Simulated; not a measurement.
# A constructed model of the (111) surface of fcc Cu, a layer of Ir in place of the third plane (bottom of the slab: a bare face, its two planes held)

Level of theory: PBE (plane waves to 420 eV, PAW).

Slab: 6 atoms, 10.6 Å thick at the start with caps and adatoms (thin: gaps and levels are the slab's own); k 17x17x1, smearing 0.1 eV, dipole-corrected; 2 atoms held, the rest relaxed; start symmetry kept, larger cells not searched; no spin, no spin-orbit, no U. In PBE it is, or lies within 0.01 eV a 1x1 cell of, the lowest of the 2 structures of its composition computed so far; subsurface sites and larger cells were not tried.

```yaml
work_function_of_the_top_face: 4.86 eV
energy_released_by_relaxation: 0.045 eV
cost: roughly 100 core-seconds
```
